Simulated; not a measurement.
```
In
1.0
    3.39603     0.00000     0.00000
   -1.69801     2.94104     0.00000
    0.00000     0.00000    30.53168
In
11
Cartesian
  0.00000   0.00000  -0.00815
  0.00000   1.96070   2.76645
  0.00000   0.00000   5.54407
  0.00000   1.96070   8.32391
  0.00000   0.00000  11.10144
  0.00000   1.96070  13.87902
  0.00000   0.00000  16.65655
  0.00000   1.96070  19.43639
  0.00000   0.00000  22.21401
  0.00000   1.96070  24.98861
  0.00000   3.92139  27.75607
```

All values below come from PBE (plane waves to 420 eV, PAW). Spin–orbit coupling is left out. Its k-point mesh 27×27×4, Fermi–Dirac width 0.1 eV.

**Question.** This stack holds a planar fault. Which, and at what energy?

**Answer.** 1 × E fault in 2H of In (in a parent form that need not be the stable one), layers chhhhhhhhcc; about -20 mJ/m² each.
